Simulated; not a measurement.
Start of a relaxation of tetragonal HfO2 with Ge, 48 sites, prepared with a machine-learned potential:

```xyz
48
Lattice="7.2087 7.2087 0.0000 -7.2087 7.2087 0.0000 0.0000 0.0000 5.2641" Properties=species:S:1:pos:R:3 pbc="T T T"
Ge    -1.8022     5.4066     2.6320
Hf    -1.8022     8.9814     2.6895
Hf     1.8022     1.8022     2.6320
Hf     1.7726     5.4066     2.5746
Hf     1.8022     9.0109     2.6320
Hf    -5.3770     5.4066     2.5746
Hf     5.4066     5.4066     2.6320
Hf    -1.8022     1.8318     2.6895
Hf    -3.6152     3.5935     0.0000
Hf    -3.6152     7.2196     0.0000
Hf     0.0102     0.0102     0.0000
Hf     0.0108     3.5935     0.0000
Hf     0.0108     7.2196     0.0000
Hf     0.0102    10.8029     0.0000
Hf     3.5941     3.5941     0.0000
Hf     3.5941     7.2190     0.0000
O     -1.8022     3.8165     1.7329
O     -1.8022     6.9966     1.7329
O     -5.4588     7.2489     1.6072
O      1.8544     3.5642     1.6072
O      1.8544     7.2489     1.6072
O      1.7500    10.7729     1.6072
O     -1.8022    10.8029     1.6664
O      5.4066     7.2189     1.6664
O     -1.8022     3.3608     4.3738
O     -1.8022     7.4523     4.3738
O     -5.3711     7.1381     4.2262
O      1.7667     3.6750     4.2262
O      1.7667     7.1381     4.2262
O      1.8377    10.8837     4.2262
O     -1.8022    10.8055     4.2848
O      5.4066     7.2163     4.2848
O     -3.8480     5.4066     0.8902
O     -3.5337     8.9754     1.0379
O     -0.0706     1.8377     1.0379
O      0.2436     5.4066     0.8902
O     -0.0706     8.9754     1.0379
O      0.0076    12.6153     0.9793
O      3.5968     5.4066     0.9793
O      3.6750     9.0464     1.0379
O     -3.3923     5.4066     3.5312
O     -3.6445     9.0631     3.6569
O      0.0401     1.7500     3.6569
O     -0.2121     5.4066     3.5312
O      0.0401     9.0631     3.6569
O      0.0102    12.6153     3.5977
O      3.5942     5.4066     3.5977
O      3.5642     8.9587     3.6569
```

Calculation: PBE (plane waves to 420 eV, PAW). Spin–orbit coupling is left out. Its k-point mesh 2×2×4, Fermi–Dirac width 0.01 eV.

Held fixed: nothing of the cell; free forces relaxed under 0.03 eV/Å.

Q: What does it relax into, and how much energy is released?

A: The energy falls by 0.330 eV, and the end has space group P-42m, which the start had and the run cannot lower.

```xyz
48
Lattice="7.2654 7.2654 0.0000 -7.2654 7.2654 0.0000 0.0000 0.0000 5.0930" Properties=species:S:1:pos:R:3 pbc="T T T"
Ge    -1.8164     5.4491     2.5465
Hf    -1.8164     9.0403     2.6013
Hf     1.8164     1.8164     2.5465
Hf     1.7749     5.4491     2.4917
Hf     1.8164     9.0818     2.5465
Hf    -5.4076     5.4491     2.4917
Hf     5.4491     5.4491     2.5465
Hf    -1.8164     1.8578     2.6013
Hf    -3.6465     3.6189     0.0000
Hf    -3.6465     7.2792     0.0000
Hf    -0.0124    -0.0124     0.0000
Hf     0.0138     3.6189     0.0000
Hf     0.0138     7.2792     0.0000
Hf    -0.0124    10.9105     0.0000
Hf     3.6451     3.6451     0.0000
Hf     3.6451     7.2531     0.0000
O     -1.8164     3.9843     1.4975
O     -1.8164     6.9138     1.4975
O     -5.4976     7.5108     1.2604
O      1.8649     3.3873     1.2604
O      1.8649     7.5108     1.2604
O      1.7678    10.6528     1.2604
O     -1.8164    11.1199     1.2381
O      5.4491     7.0437     1.2381
O     -1.8164     3.2503     4.1231
O     -1.8164     7.6478     4.1231
O     -5.3881     6.9985     3.8592
O      1.7554     3.8996     3.8592
O      1.7554     6.9985     3.8592
O      1.8774    11.1650     3.8592
O     -1.8164    10.6844     3.8386
O      5.4491     7.4791     3.8386
O     -4.0151     5.4491     0.9699
O     -3.3658     9.0208     1.2337
O     -0.2669     1.8774     1.2337
O      0.3824     5.4491     0.9699
O     -0.2669     9.0208     1.2337
O      0.2137    12.7145     1.2544
O      3.4190     5.4491     1.2544
O      3.8996     9.1428     1.2337
O     -3.2811     5.4491     3.5954
O     -3.8781     9.1303     3.8326
O      0.2454     1.7678     3.8326
O     -0.3516     5.4491     3.5954
O      0.2454     9.1303     3.8326
O     -0.2217    12.7145     3.8548
O      3.8544     5.4491     3.8548
O      3.3873     9.0332     3.8326
```
